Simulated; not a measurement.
Pair distribution function (Al-N) of AlN (zinc blende; a metastable form), cell Al32N32, begun in the crystal structure, held near 4 GPa [in the run: it stayed crystalline; mean temperature 313 K (target 300 K); density 3.24 g/cm³; Γ point only, which a denser mesh shifts by 0.1 GPa in pressure and 0.01 eV/Å in forces], from MD at 313 K. Method: PBE (plane waves, PAW). Volume per atom 10.52 Å³, mean pressure 3.9 GPa.

```
r (Å) | g(r)
     1.14 |  0.00
     1.18 |  0.00
     1.22 |  0.00
     1.26 |  0.00
     1.30 |  0.00
     1.34 |  0.00
     1.38 |  0.00
     1.42 |  0.00
     1.46 |  0.00
     1.50 |  0.00
     1.54 |  0.00
     1.58 |  0.00
     1.62 |  0.00
     1.66 |  0.00
     1.70 |  0.00
     1.74 |  0.01
     1.78 | # 0.52
     1.82 | ####### 3.90
     1.86 | ######################## 12.5
     1.90 | ############################## 15.7
     1.94 | ################### 9.90
     1.98 | ###### 3.28
     2.02 | # 0.59
     2.06 |  0.08
     2.10 |  0.01
     2.14 |  0.00
     2.18 |  0.00
     2.22 |  0.00
     2.26 |  0.00
     2.30 |  0.00
     2.34 |  0.00
     2.38 |  0.00
     2.42 |  0.00
     2.46 |  0.00
     2.50 |  0.00
     2.54 |  0.00
     2.58 |  0.00
     2.62 |  0.00
     2.66 |  0.00
     2.70 |  0.00
     2.74 |  0.00
     2.78 |  0.00
     2.82 |  0.00
     2.86 |  0.00
     2.90 |  0.00
     2.94 |  0.00
     2.98 |  0.00
     3.02 |  0.00
     3.06 |  0.00
     3.10 |  0.00
     3.14 |  0.00
     3.18 |  0.00
     3.22 |  0.00
     3.26 |  0.00
     3.30 |  0.00
     3.34 |  0.00
     3.38 |  0.01
     3.42 |  0.08
     3.46 | # 0.38
     3.50 | ## 1.30
     3.54 | ####### 3.53
     3.58 | ############# 6.66
     3.62 | ################# 8.85
     3.66 | ################ 8.30
     3.70 | ########## 5.37
     3.74 | ##### 2.49
     3.78 | ## 0.84
     3.82 |  0.19
     3.86 |  0.04
     3.90 |  0.00
     3.94 |  0.00
     3.98 |  0.00
     4.02 |  0.00
     4.06 |  0.00
     4.10 |  0.00
     4.14 |  0.00
     4.18 |  0.00
     4.22 |  0.00
     4.26 |  0.00
     4.30 |  0.00
     4.34 |  0.00
```

Read off where the first shell ends and the number of neighbours in it.

g is nil from 2.1 to 3.3 Å, so any cut there serves; 4.0 N round each Al and 4.0 Al round each N in the shell, from n = 4πρ∫r²g(r)dr.
